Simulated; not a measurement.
## H on the 1x1 (0001) surface of PdCoO2 (cut with top plane O), one in a 1x1 cell, started at the site 'top O'

Host crystal: PdCoO2, a metal or without a clear band gap (PBE).

Level of theory: PBE (plane waves to 420 eV, PAW).

Model: 8-atom slab, 7.8 Å thick at the start under the adsorbate (thin: gaps and levels are the slab's own), 12x12x1 mesh, Fermi-Dirac 0.1 eV, dipole correction, 3 atoms held, the rest relaxed; start symmetry kept, larger cells not searched; no spin (magnetic order not tried), no spin-orbit, no U, no dispersion correction. At the end it is bonded to O. In PBE it is, or lies within 0.03 eV of, the lowest of the starts that converged.

```json
{
 "adsorption energy against ½ H2(g)": "-0.33 eV",
 "work_function_of_the_top_face": "2.23 eV",
 "change_of_the_work_function": "-5.09 eV",
 "change_of_the_step_from_the_bottom_to_the_top_vacuum_level_against_the_clean_slab": "-5.09 eV",
 "energy_released_by_relaxation": "0.20 eV",
 "height of the binding atom over the mean of the host atoms within 0.3 Å of the top one": "0.976 Å",
 "nearest_host_atoms_of_the_binding_atom": "O at 0.98 Å, Co at 2.63 Å, O at 3.42 Å",
 "largest_move_of_a_host_atom": "0.17 Å",
 "cost": "very roughly 40 core-seconds"
}
```

A negative adsorption energy means that the adsorbate is more stable on the surface than in its reference.
